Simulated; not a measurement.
The parent structure is Cs₂AgBiBr₆ (space group Fm-3m, No. 225; a = 11.477 Å).

(Cell as relaxed with PBE.)

Levels (PAW): PBE (420 eV, no spin-orbit coupling); r2SCAN (500 eV, no spin-orbit coupling).

Each level relaxes its own structure.

| quantity | PBE | r2SCAN |
|---|---|---|
| volume per atom | 37.79 Å³ | 36.49 Å³ |
| lattice parameter a | 11.477 Å | 11.343 Å |
| band gap | 1.32 eV | 1.67 eV |
| gap character | indirect, X → L | indirect, X → L |
| electron mass | 0.35 mₑ along k, 0.26 mₑ across | 0.36 mₑ along k, 0.27 mₑ across |
| hole mass | 0.21 mₑ along k, 0.81 mₑ across | 0.20 mₑ along k, 0.76 mₑ across |

PBE's volume per atom lies 1.308 Å³ above r2SCAN's (3.6 %); PBE's lattice parameter a lies 0.134 Å above r2SCAN's (1.2 %); PBE's band gap lies 0.35 eV below r2SCAN's; the two agree on the gap character. Neither level is exact; r2SCAN is the comparison here, not a measurement.

Spin-orbit coupling, missing from the scalar runs, can matter with Bi. Masses are band curvatures over ±0.01 Å⁻¹ around the edge. Along k means along the line from Γ to the band edge. Whether these cells are dynamically stable was not tested.
